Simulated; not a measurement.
# A computed series for CoAs: pressure series

Take CoAs (space group Pnma, No. 62; a = 5.2375 Å, b = 3.4276 Å, c = 5.7247 Å; non-magnetic; a cell from a computed database, its experimental status unchecked) as the base.

Cell and atoms are relaxed at each pressure.

Method: plane-wave PAW DFT at the PBEsol level (unnamed code 420 eV), no spin-orbit coupling.

```tsv
P (GPa)	V (Å³/atom)
-2.00	12.996
-1.00	12.920
0.30	12.825
0.70	12.796
1.50	12.740
3.00	12.639
5.00	12.511
7.50	12.361
9.99	12.221
```

A third-order Birch–Murnaghan fit to these points gives V₀ = 12.85 Å³/atom, B₀ = 177 GPa and B₀′ = 4.8. At pressure 10 GPa the volume is 95.1 % of V₀.

Load acts through the strain it causes; cell and atoms are relaxed under it. No phonon test of stability was made. No other phases were tried under pressure. Starting moments died away, wholly or in part, for the base; another magnetic solution may exist. The final runs are not spin-polarised.
